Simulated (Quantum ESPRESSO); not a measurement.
# One base run on AlN (F-43m, 2 atoms in the cell) and variants with one or more settings moved

```
AlN
1.0
    0.00000     2.23597     2.23597
    2.23597     0.00000     2.23597
    2.23597     2.23597     0.00000
Al N
1 1
Cartesian
  0.00000   0.00000   0.00000
  3.35396   3.35396   3.35396
```

Base run A: LDA (PZ), GBRV 1.5 ultrasoft (LDA) pseudopotentials in Quantum ESPRESSO, self-consistent single point.

Its settings: ecutwfc = 40 Ry; ecutrho = 200 Ry; occupations = fixed; potentials = {Al: al_lda_v1.uspp.F.UPF, N: n_lda_v1.2.uspp.F.UPF}; K_POINTS = automatic 13 13 13 0 0 0; nbnd = 6; conv_thr = 1e-11 Ry; mixing_beta = 0.3.

The starting cell comes from a database of computed structures (which also holds hypothetical and non-ambient phases and stackings), without a prior relaxation at this level. Its lattice was rescaled by a random factor within 2.5 % of one. In the base run, with a pressure of about -15 GPa the cell is away from its equilibrium volume at this level.

ΔF is the free energy per atom less that of run A. A dash stands where there is no value to compare (another energy zero or no entropy term, no result, no spin, no clean gap, or a mesh too coarse for one). Absolute energies have different zeros for different potentials, functionals, Hubbard and dispersion terms and are not compared across them.

| run | change | ΔF (meV/atom) | pressure (GPa) | gap on the mesh (eV) | k-points |
|---|---|---|---|---|---|
| A | base | 0.00 | -15.02 | 3.269 | 84 |
| B | nosym: default → true | 0.00 | -15.02 | 3.269 | 1099 |
| C | nbnd: 6 → 12 | 0.00 | -15.02 | 3.269 | 84 |
| D | K_POINTS: automatic 13 13 13 0 0 0 → automatic 17 17 17 0 0 0 | 0.00 | -15.02 | 3.235 | 165 |
| E | conv_thr: 1e-11 Ry → 0.00073 Ry | 0.81 | -12.23 | 3.342 | 84 |
| F | mixing_ndim: default → 16 | 0.00 | -15.02 | 3.269 | 84 |
| G | mixing_beta: 0.3 → 0.5; mixing_mode: default → local-TF | 0.00 | -15.02 | 3.269 | 84 |
| H | tstress: true → default; ecutwfc: 40 Ry → 85 Ry; ecutrho: 200 Ry → default; pseudopotentials: {Al: al_lda_v1.uspp.F.UPF, N: n_lda_v1.2.uspp.F.UPF} → {Al: Al.upf, N: N.upf}; K_POINTS: automatic 13 13 13 0 0 0 → automatic 4 4 4 0 0 0; input_dft: default → hse; and 4 further keys [HSE06] | – | – | 4.854 | 36 |
| I | mixing_beta: 0.3 → 0.4 | 0.00 | -15.02 | 3.269 | 84 |

Run H against A: The gap on the mesh goes from 3.269 to 4.854 eV. This isn't the functional's effect alone: H also has norm-conserving PBE pseudopotentials, a 4 × 4 × 4 k-mesh and a coarse 2 × 2 × 2 mesh for the exchange.

Run E against A: The free energy stays essentially unchanged (within 1 meV/atom), the pressure goes from -15.02 to -12.23 GPa and the gap on the mesh goes from 3.269 to 3.342 eV. These shifts come from stopping the self-consistency too early.

Run D against A: The free energy is nearly the same (within 1 meV/atom), the pressure stays at -15.02 GPa and the gap on the mesh goes from 3.269 to 3.235 eV. The gap of zincblende AlN is indirect, from Γ to X, and neither odd mesh holds X, so this shift is one of sampling.
